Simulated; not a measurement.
Consider this model of amorphous Ge₁₉Se₃₈Ag₃. The frame is taken from the quench, at a set temperature of 300 K (mean kinetic temperature of the stretch 305 K), run with the CHGNet potential and a short-range wall. The volume is set by the preparation, not predicted. It is a model cell: composition and starting density were chosen by hand, and all elements were melted together. The stretch lasted under a few ps.

```
Ag3Ge19Se38
1.0
   12.09328     0.00000     0.00000
    0.00000    12.09328     0.00000
    0.00000     0.00000    12.09328
Ge Se Ag
19 38 3
Direct
  0.32869   0.38148   0.94796
  0.01387   0.24221   0.72319
  0.76605   0.27216   0.63101
  0.73027   0.77533   0.91126
  0.53319   0.60608   0.11253
  0.76355   0.28625   0.19191
  0.13616   0.26615   0.43236
  0.79230   0.78655   0.16997
  0.04815   0.75851   0.37112
  0.87899   0.02086   0.20345
  0.38840   0.51280   0.37624
  0.19467   0.06001   0.90888
  0.17235   0.69434   0.03549
  0.42466   0.98162   0.98608
  0.63797   0.72442   0.68089
  0.55659   0.22005   0.89304
  0.57147   0.98950   0.42657
  0.51080   0.39934   0.71384
  0.43443   0.77877   0.34703
  0.92336   0.42500   0.20987
  0.56051   0.56073   0.58927
  0.96593   0.03690   0.38328
  0.85154   0.69034   0.33574
  0.32555   0.31441   0.35470
  0.83567   0.73792   0.73454
  0.94740   0.87590   0.08065
  0.33679   0.96982   0.79720
  0.16170   0.16073   0.61447
  0.73677   0.26426   0.39561
  0.68092   0.94362   0.20906
  0.19128   0.80746   0.24804
  0.32287   0.66877   0.46955
  0.86803   0.09775   0.68759
  0.28851   0.07497   0.08943
  0.13773   0.10697   0.33087
  0.97968   0.38653   0.41194
  0.91766   0.41963   0.67019
  0.74022   0.91417   0.49468
  0.61581   0.04361   0.95763
  0.55257   0.17556   0.37276
  0.30884   0.52863   0.09072
  0.44966   0.81834   0.10144
  0.10993   0.26288   0.89767
  0.83305   0.16298   0.06747
  0.74067   0.62732   0.05991
  0.58384   0.91655   0.63716
  0.57462   0.57123   0.31336
  0.40041   0.92640   0.48792
  0.67629   0.36681   0.83263
  0.02656   0.53977   0.95562
  0.49862   0.33282   0.05831
  0.33388   0.46199   0.76553
  0.13912   0.64106   0.83329
  0.46939   0.21249   0.68424
  0.03872   0.76168   0.55747
  0.53818   0.69961   0.85298
  0.03692   0.97905   0.86303
  0.17638   0.40410   0.20822
  0.33541   0.75440   0.84168
  0.06016   0.96419   0.65170
```

Calculation: PBE-D3(BJ), scalar-relativistic without spin-orbit coupling, PAW (unnamed code default set, large-core Se) (plane waves to 420 eV). Sampling: one k-point at (1/4, 1/4, 1/4); Fermi-Dirac width 0.05 eV; collinear spin, started from a total moment of 1 μB (at the end a net moment of 0.2 μB). One k-point is coarse where levels lie close to the Fermi energy, as here: forces can move by some tenths of an eV/Å on a denser mesh.

Problem. What static pressure (without the ions' kinetic part) does the frame have on this sampling and cutoff?

Solution. -0.42 GPa

Problem. Predict the force on each atom.

Solution. 
| atom | Fx | Fy | Fz |
|---|---|---|---|
| Ge1 | -0.61 | -0.43 | 0.62 |
| Ge2 | -0.61 | 0.07 | -0.12 |
| Ge3 | -0.07 | 0.15 | 0.15 |
| Ge4 | -0.17 | 1.02 | 0.00 |
| Ge5 | -0.14 | -0.22 | -0.39 |
| Ge6 | -0.71 | 2.04 | 0.39 |
| Ge7 | 0.43 | 0.38 | 1.09 |
| Ge8 | 0.88 | -0.91 | 0.56 |
| Ge9 | -0.30 | 0.43 | -0.67 |
| Ge10 | -0.60 | 0.04 | -0.75 |
| Ge11 | 0.53 | -0.04 | -0.19 |
| Ge12 | 0.30 | 1.50 | 0.14 |
| Ge13 | -0.33 | -0.37 | 0.31 |
| Ge14 | 0.80 | -0.71 | -0.29 |
| Ge15 | 0.13 | -0.46 | 0.41 |
| Ge16 | -0.30 | 0.18 | -0.25 |
| Ge17 | 1.13 | 0.02 | -0.70 |
| Ge18 | 0.72 | 0.95 | -0.07 |
| Ge19 | -0.27 | 0.40 | -0.60 |
| Se20 | 0.56 | -0.54 | 0.71 |
| Se21 | 0.31 | -0.64 | -0.38 |
| Se22 | -0.67 | -0.31 | 0.24 |
| Se23 | 0.63 | 0.55 | 0.07 |
| Se24 | -0.72 | 0.21 | 0.20 |
| Se25 | -0.92 | -0.32 | -0.02 |
| Se26 | -0.33 | -0.23 | 0.15 |
| Se27 | 0.38 | 0.09 | 0.27 |
| Se28 | -0.02 | 0.63 | -0.50 |
| Se29 | -0.52 | -0.65 | -0.10 |
| Se30 | 0.00 | 0.03 | 0.02 |
| Se31 | -0.41 | 0.07 | 0.68 |
| Se32 | -0.98 | -0.64 | 0.60 |
| Se33 | 0.03 | 1.04 | 0.35 |
| Se34 | -0.24 | 0.14 | -0.29 |
| Se35 | 0.62 | -1.05 | -1.50 |
| Se36 | -0.51 | 0.61 | -0.37 |
| Se37 | 0.63 | -1.29 | -0.12 |
| Se38 | -0.60 | 0.16 | 0.48 |
| Se39 | -0.37 | -0.01 | -0.05 |
| Se40 | 0.66 | 0.76 | 0.12 |
| Se41 | -0.60 | 0.31 | 0.19 |
| Se42 | -0.36 | 0.29 | -0.09 |
| Se43 | 0.52 | -0.24 | 0.39 |
| Se44 | 1.28 | -1.24 | -0.39 |
| Se45 | 0.52 | -0.14 | 0.20 |
| Se46 | 1.65 | -0.04 | 1.06 |
| Se47 | 0.19 | -0.25 | -0.23 |
| Se48 | -1.48 | 0.02 | -0.39 |
| Se49 | 0.27 | 0.12 | -0.19 |
| Se50 | 0.53 | 0.62 | 0.27 |
| Se51 | 0.18 | -0.44 | -0.56 |
| Se52 | -0.05 | 1.01 | 0.04 |
| Se53 | -0.34 | -0.27 | -1.23 |
| Se54 | 0.35 | -0.83 | 0.63 |
| Se55 | 0.27 | 0.22 | 0.67 |
| Se56 | 0.45 | -0.26 | -0.14 |
| Se57 | -1.21 | -1.16 | 0.04 |
| Ag58 | -0.34 | -0.06 | -0.02 |
| Ag59 | -0.30 | 0.01 | 0.10 |
| Ag60 | 0.12 | -0.34 | -0.54 |
(forces in eV/Å)
